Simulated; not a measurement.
# Spinel LiMn2O4

Method: LDA (plane waves, PAW).

Numerical settings: plane-wave cutoff 500 eV, 8×8×8 k mesh, Fermi–Dirac smearing 0.05 eV, spin-polarised with parallel moments, scalar-relativistic PAW data made under PBE.

Cell (relaxed at this level):

```
CELL_PARAMETERS angstrom
      0.00000     3.97338     3.97338
      3.97338     0.00000     3.97338
      3.97338     3.97338     0.00000
ATOMIC_POSITIONS crystal
  Li 0.00000 0.00000 0.00000
  Li 0.25000 0.25000 0.25000
  Mn 0.62500 0.12500 0.62500
  Mn 0.12500 0.62500 0.62500
  Mn 0.62500 0.62500 0.12500
  Mn 0.62500 0.62500 0.62500
  O  0.38722 0.83834 0.38722
  O  0.41166 0.86278 0.86278
  O  0.38722 0.38722 0.83834
  O  0.86278 0.41166 0.86278
  O  0.38722 0.38722 0.38722
  O  0.86278 0.86278 0.86278
  O  0.83834 0.38722 0.38722
  O  0.86278 0.86278 0.41166
```

- equilibrium volume per atom = 8.96 Å³/atom
- lattice parameter a = 7.947 Å

Note: the run ended in a low-spin state, with 10 μB per cell of two formula units, while Mn³⁺ in the real compound is high-spin, which makes for a larger cell; the magnetic order was assumed, not searched for or taken from measurement; the formula asks for a mixed valence, which symmetry can spread over equal sites; charge order can open a gap; the relaxation could not lower the start's symmetry, so the cell can be a saddle point above a distorted one; the volume lies 10 % below that of the published cell.

Static lattice: no zero-point or thermal effects.

It cost around 4 core-minutes (rough) of CPU time.
